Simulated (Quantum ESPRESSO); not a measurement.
One base run on HfO₂ (Pca2_1, 12 atoms in the cell) and variants with one or more settings moved

```xyz
12
Lattice="5.2384 0.0000 0.0000 0.0000 5.0472 0.0000 0.0000 0.0000 5.0561" Properties=species:S:1:pos:R:3 pbc="T T T"
Hf     0.1572     1.3476     1.2640
Hf     5.0812     3.6996     3.7921
Hf     2.7763     3.6996     1.2640
Hf     2.4620     1.3476     3.7921
O      1.8910     0.3432     0.5359
O      3.3473     4.7039     3.0640
O      4.5102     4.7039     0.5359
O      0.7281     0.3432     3.0640
O      1.1996     2.7103     0.0000
O      4.0388     2.3368     2.5281
O      3.8188     2.3368     0.0000
O      1.4196     2.7103     2.5281
```

Base run A: PBE, GBRV 1.5 ultrasoft (PBE) pseudopotentials run with Quantum ESPRESSO, self-consistent single point.

Its settings: ecutwfc = 40 Ry; ecutrho = 320 Ry; occupations = smearing; smearing = gaussian; degauss = 0.019992 Ry; potentials = {Hf: hf_pbe_v1.uspp.F.UPF, O: o_pbe_v1.2.uspp.F.UPF}; K_POINTS = automatic 3 3 3 0 0 0; conv_thr = 1e-10 Ry; mixing_beta = 0.4.

The starting cell was generated: these elements placed on a structure prototype, without a prior relaxation; it need not be a known phase or ordering of this composition. Its lattice was rescaled by a random factor within 2.5 % of one. Spin-orbit coupling is off except in run F. In the base run, with a pressure of about 4 GPa the cell is away from its equilibrium volume at this level.

ΔF is the free energy per atom less that of run A. A dash stands where there is no value to compare (another energy zero or no entropy term, no result, no spin, no clean gap, or a mesh too coarse for one). Absolute energies have different zeros for different potentials, functionals, Hubbard and dispersion terms and are not compared across them.

Runs:
- B: lattice scaled by 0.985; ecutwfc: 40 Ry → 24 Ry; ecutrho: 320 Ry → 192 Ry
- C: pseudopotentials: {Hf: hf_pbe_v1.uspp.F.UPF, O: o_pbe_v1.2.uspp.F.UPF} → {Hf: hf_lda_v1.uspp.F.UPF, O: o_lda_v1.2.uspp.F.UPF} [LDA (PZ)]
- D: conv_thr: 1e-10 Ry → 7.3e-07 Ry
- E: ecutwfc: 40 Ry → 80 Ry; ecutrho: 320 Ry → 640 Ry
- F: ecutwfc: 40 Ry → 85 Ry; ecutrho: 320 Ry → default; pseudopotentials: {Hf: hf_pbe_v1.uspp.F.UPF, O: o_pbe_v1.2.uspp.F.UPF} → {Hf: Hf.upf, O: O.upf}; noncolin: default → true; lspinorb: default → true; input_dft: default → pz [LDA (PZ), spin-orbit coupling, on PseudoDojo fully relativistic norm-conserving potentials made for PBE]
- G: use_all_frac: default → true
- H: input_dft: default → wc [Wu-Cohen GGA]
- I: mixing_ndim: default → 16
- J: conv_thr: 1e-10 Ry → 1e-13 Ry

| run | ΔF (meV/atom) | pressure (GPa) | largest force (eV/Å) | gap on the mesh (eV) |
|---|---|---|---|---|
| A | 0.00 | 3.79 | 0.252 | 4.473 |
| B | 703.1 | -31.45 | 0.311 | 4.667 |
| C | – | -10.15 | 0.278 | 4.293 |
| D | 0.00 | 3.82 | 0.252 | 4.474 |
| E | -12.8 | 4.14 | 0.253 | 4.472 |
| F | – | -8.29 | 0.290 | 4.200 |
| G | 0.00 | 3.79 | 0.252 | 4.473 |
| H | – | -2.95 | 0.247 | 4.365 |
| I | 0.00 | 3.79 | 0.252 | 4.473 |
| J | 0.00 | 3.79 | 0.252 | 4.473 |

Run E against A: The free energy falls by 12.8 meV/atom, the pressure goes from 3.79 to 4.14 GPa, the largest force moves little (0.252 to 0.253 eV/Å) and the gap on the mesh moves little (4.473 to 4.472 eV).

Run B against A: The free energy goes up by 703 meV/atom, the pressure goes from 3.79 to -31.45 GPa, the largest force goes from 0.252 to 0.311 eV/Å and the gap on the mesh goes from 4.473 to 4.667 eV. The negative pressure is an artefact of the low cutoff (Pulay stress): compressing the cell would by itself raise the pressure.

Run I against A: The free energy is nearly the same (within 1 meV/atom), the pressure stays at 3.79 GPa, the largest force stays at 0.252 eV/Å and the gap on the mesh stays at 4.473 eV.
